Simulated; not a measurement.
A hypothetical phase is included: elements placed on a structure type, which no database files for this compound.

By PBEsol, the system below comes out a metal.

Crystal: Ni (Fd-3m, diamond, not sure to be the ambient phase, 2 atoms a cell, 17.0 Å³ an atom, -7 GPa at this level); planes in its conventional cell. The ferromagnetic order is imposed.

The numbers are results of PBEsol (plane waves, PAW), not measurements.

G/A = (e²/h) × open channels of both spins per area, as a mean over 0.1 eV about the Fermi level, without spin-orbit coupling, for the cells as given.

| plane | area (Å²) | G/A (10¹⁵ S/m²) |
|---|---|---|
| (111) | 11.5 | 0.96 |
| (001) | 13.2 | ? |
| (110) | 18.7 | ? |

Task: Complete the blanks.

Result: 
- (001), G/A (10¹⁵ S/m²): 0.86
- (110), G/A (10¹⁵ S/m²): 0.94
